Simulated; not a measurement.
# CdSiP2, pressure series

Consider CdSiP₂ in the chalcopyrite structure (space group I-42d, No. 122; a = 5.694 Å, c = 10.482 Å).

Cell and atoms are relaxed at each pressure.

Computed with r2SCAN/PAW, no SOC.

| pressure (GPa) | band gap (eV) |
|---|---|
| -2 | 1.66 |
| -1 | ? |
| 0 | 1.60 |
| 0.9 | 1.58 |
| 2.1 | 1.54 |
| 4.5 | 1.48 |
| 9 | 1.35 |
| 15 | 1.18 |

Fit E_g = E₀ + αP + βP² to the rows shown and predict the withheld row.

Least squares on the printed values gives E₀ = 1.60 eV, α = -27.9 meV/GPa, β = -0.020 meV/GPa² (largest residual 0.00 eV); this predicts 1.63 eV, and the run gives 1.63 eV, in agreement.

Load acts through the strain it causes; cell and atoms are relaxed under it. No phonon test of stability was made. Competing high-pressure phases were not computed.
